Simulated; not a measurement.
Structures of equal composition on the (100) surface of rock-salt TiN: a layer of Cu, one atom over each N; a layer of Cu, one atom over each Ti. The slabs share one bottom face, and each structure is named by its start. These are constructed structures in small cells; real faces may alloy, dewet or reconstruct in larger ones, and not all known structures of the face are among them. Slabs of about 13 Å with all that they carry, Fermi-Dirac smearing of 0.1 eV. Bottom of the slabs: a bare face, its two planes held. Relaxed from the named starts with such symmetry as they have, on meshes of like density; energies extrapolated to zero smearing; no spin-orbit coupling, no U. Spin-polarised runs, if any, are marked in brackets, and their order is one that fits the cell; the others ran without spin.

Host crystal: rock-salt TiN, a metal or without a clear band gap (PBE).

All values below come from PBE (plane waves to 420 eV, PAW).

### Question
Rank these by energy per 1x1 cell (lowest first), as PBE gives it.

### Answer
a layer of Cu, one atom over each N (0.000 eV), a layer of Cu, one atom over each Ti (0.461 eV)
